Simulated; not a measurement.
```xyz
76
Lattice="10.0338 0.0009 0.6316 0.0008 3.1299 -0.0765 5.8906 -0.9262 26.4094" Properties=species:S:1:pos:R:3 pbc="T T T"
Al     3.5048     1.0219     1.9263
Al     8.5523     1.0235     2.2722
Al     6.0557    -0.5628     1.3061
Al    11.0383    -0.5641     1.5305
N      5.3967     1.0238     2.1320
N     10.4439     1.0245     2.4372
N      2.9439    -0.5669     0.9751
N      7.9761    -0.5642     1.3623
Al     3.3378    -0.4756     4.6924
Al     8.3567    -0.4748     5.0174
Al     5.8963     1.0685     3.9536
Al    10.9151     1.0686     4.2508
N      5.2457    -0.4750     4.8530
N     10.2666    -0.4745     5.1610
N      2.8005     1.0664     3.6965
N      7.8129     1.0674     4.0325
Al     3.1655     1.1563     7.3664
Al     8.1845     1.1567     7.6819
Al     5.7296    -0.4300     6.6889
Al    10.7476    -0.4297     6.9941
N      5.0768     1.1567     7.5173
N     10.0955     1.1570     7.8224
N      2.6286    -0.4314     6.4588
N      7.6434    -0.4307     6.7826
Al     2.9914    -0.3419    10.1121
Al     8.0091    -0.3419    10.4138
Al     5.5594     1.2017     9.3591
Al    10.5799     1.2020     9.6628
N      4.9048    -0.3413    10.2789
N      9.9208    -0.3411    10.5729
N      2.4591     1.2003     9.1258
N      7.4723     1.2007     9.4413
Al     2.7677     1.2910    12.8273
Al     7.8301     1.2891    13.0588
Al     5.3813    -0.2964    12.1235
Al    10.4326    -0.2960    12.4121
N      4.7012     1.2914    12.9961
N      9.7425     1.2908    13.2424
N      2.2961    -0.2983    11.8528
N      7.2840    -0.2984    12.1577
Si    10.1516     1.3352    15.0291
Si     5.2366     1.3332    14.7257
C     11.9634     1.3371    15.1783
C      7.0562     1.3339    14.8605
Si     9.9702    -0.1654    17.7116
Si     4.9389    -0.1667    17.3749
Si    12.5065     1.3775    16.9100
Si     7.5743    -0.2092    15.8046
C     11.8518    -0.1650    17.8405
C      6.8163    -0.1659    17.5294
C      4.3645     1.3756    16.3876
C      9.4459    -0.2094    15.8849
Si     9.7912     1.4651    20.3469
Si     4.7749     1.4646    20.0217
Si    12.3498    -0.1213    19.6507
Si     7.3886     1.4210    18.4095
C     11.6766     1.4650    20.4588
C      6.6595     1.4646    20.1471
C      4.2120    -0.1227    19.1278
C      9.2845     1.4208    18.5177
Si     9.6166    -0.0341    23.0697
Si     4.6166    -0.0345    22.7348
Si    12.1817     1.5089    22.2743
Si     7.2210    -0.0783    21.1094
C     11.4985    -0.0349    23.1520
C      6.4995    -0.0349    22.8427
C     14.0762     1.5093    22.4044
C      9.1157    -0.0783    21.2394
Si     9.5838     1.5950    25.6592
Si    14.4978     1.5973    25.9739
Si    12.0337     0.0088    24.9584
Si     7.0370     1.5531    23.7715
C     11.4060     1.5944    25.7541
C      6.2803     1.5962    25.4209
C     13.9005     0.0105    25.1127
C      8.9275     1.5527    23.9009
```

The first 40 atoms are the substrate (AlN-wz), the rest the film (SiC-4H).

Levels used, each named beside its values: PBE (plane waves to 420 eV, PAW); HSE06 (plane waves to 420 eV, PAW). Geometries and values that name no level are of the first. Scalar-relativistic, without spin–orbit coupling; PBE gaps are too small against experiment. Its k-point mesh 3×7×1, Fermi–Dirac width 0.05 eV. HSE06 ran on meshes of its own (7×7×4, 6×2×6); its edges and gaps are taken over the mesh and over extra points off it, mostly where PBE has its edges.

**Question.** Describe the bonding at the interfaces and give the band alignment.

**Answer.** A periodic stack without vacuum, 4H silicon carbide (1 0 0) on wurtzite AlN (1 0 0) (film strained to the substrate, started from cuts of the bulks and a machine-learned relaxation; metallic at this level, with no gap by band count; run without spin polarisation but for the last line): substrate slab Al20N20, film Si18C18, surface cells [[0, 2], [-1, 0]] and [[0, 1], [-1, 0]], film strained by -0.9 and +1.2 %, outermost planes AlN/AlN and CSi/CSi as cut, which need not be the usual terminations: both slabs keep their 1:1 formulas, but some Si and C atoms of the film at each interface are left with only three neighbours, so the interfaces are not fully bonded.
* **interface area**: 31.5 Å²
* **period**: 25.96 Å
* **heights between the nearest atoms of the two slabs at the two interfaces**: 1.69 and 1.69 Å
* **Al–C contacts across the interfaces within 1.22 times the sum of covalent radii**: 4, mean 1.94 Å
* **N–Si contacts across the interfaces within 1.22 times the sum of covalent radii**: 4, mean 1.82 Å
* **valence offset, film less substrate (PBE)**: +1.60 eV
* **valence offset, film less substrate (HSE06 edges on the PBE line-up)**: +1.92 eV
* **conduction offset (HSE06 edges on the PBE line-up)**: -0.42 eV
* **spin-polarised check at this geometry**: keeps a moment, energy -0.02 eV
